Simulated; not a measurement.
We consider AlB2-type AlB₂, described by BLYP (plane waves, PAW).

Numerical settings: plane-wave cutoff 520 eV, 24×24×18 k mesh (along the axes of the cell as run), Fermi–Dirac smearing 0.05 eV, scalar-relativistic PAW data made under PBE.

Cell (relaxed at this level):

```xyz
3
Lattice="1.5097 -2.6149 0.0000 1.5097 2.6149 0.0000 0.0000 0.0000 3.3391" Properties=species:S:1:pos:R:3 pbc="T T T"
Al     0.0000     0.0000     0.0000
B      1.5097     0.8716     1.6696
B      1.5097    -0.8716     1.6696
```

Q: Give the computed bulk modulus and pressure derivative B′ of the bulk modulus.

A: 
* **bulk modulus**: 159 GPa
* **pressure derivative B′ of the bulk modulus**: 4.3

The run finds no gap.

Measured, for comparison: bulk modulus 170 ± 1 GPa (300 K, not corrected to a static lattice, Al-deficient sample, Al0.89B2; as tabulated in Loa et al. (2002), arXiv:cond-mat/0206051). Computed (rounded) less measured: bulk modulus -6 %.

Note: the bulk modulus comes from volumes at which shape and atoms were relaxed.

The computed numbers hold no vibrational or temperature effects.

Computing time: very roughly 5 core-minutes.
